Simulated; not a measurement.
An input (PBE/PAW, no spin-orbit coupling):

Input:
```yaml
crystal:
  lattice:
    - [0, 5.2785467173, 5.2785467173]
    - [5.2785467173, 0, 5.2785467173]
    - [5.2785467173, 5.2785467173, 0]
  atoms:
    - { symbol: Rb, position: [0.75, 0.75, 0.75] }
    - { symbol: Rb, position: [0.25, 0.25, 0.25] }
    - { symbol: In, position: [0, 0, 0] }
    - { symbol: Ag, position: [0.5, 0.5, 0.5] }
    - { symbol: Cl, position: [0.7577984259, 0.2422015741, 0.2422015741] }
    - { symbol: Cl, position: [0.2422015741, 0.7577984259, 0.7577984259] }
    - { symbol: Cl, position: [0.2422015741, 0.7577984259, 0.2422015741] }
    - { symbol: Cl, position: [0.7577984259, 0.2422015741, 0.7577984259] }
    - { symbol: Cl, position: [0.2422015741, 0.2422015741, 0.7577984259] }
    - { symbol: Cl, position: [0.7577984259, 0.7577984259, 0.2422015741] }
basis: { ecutwfc: 420, ecutrho_ratio: 4, xc_grid: 2, fft_grid_basis: typed }
kpoints: { mp_grid: { grid: [6, 6, 6] } }
hamiltonian:
  xc: pbe
  dispersion: none
  pseudopotentials: { kind: paw }
scf: { occupations: { method: fermi_dirac, width: 0.05 }, convergence: { dr2_threshold: 0.000000001 } }
output: { forces: true, stress: true }
checkpoint: { write: state.ck, write_every: 1000 }
```

Q: Which symmetry and how many k-points will the program report, and about how many plane waves at Γ?

A: Space group Fm-3m (ITA 225) with 48 operations, k-points 16 of 216, and 5769 plane waves at Γ.

Whether these cells are dynamically stable was not tested. The cell is Rb$_{2}$InAgCl$_{6}$ (space group Fm-3m, No. 225; a cell from a computed database, its experimental status unchecked).
